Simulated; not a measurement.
# SiSe₂ (model structure, started from the CdCl2 type, R-3m, No. 166, 3 atoms in the cell): properties by level of theory

```tsv
level (code)	equilibrium lattice constant a (Å)	c axis length (Å)	formation enthalpy (eV/atom)
PBE	3.508	?	?
PBEsol	3.463	?	?
PBE-D3(BJ)	3.471	18.435	?
```

### Question
What belongs in the gaps?

### Answer

- PBE, c axis length (Å): 22.143
- PBE, formation enthalpy (eV/atom): -0.334
- PBEsol, c axis length (Å): 19.502
- PBEsol, formation enthalpy (eV/atom): -0.375
- PBE-D3(BJ), formation enthalpy (eV/atom): -0.355

The program's density-functional and Hartree–Fock values are scalar-relativistic unless marked +SOC, with PAW data made under PBE.

Static lattice: no zero-point or thermal effects.

A model structure was made by putting elements into a prototype or built by hand; it is no filed structure, need not be a known phase, and can be a saddle point held by its symmetry.
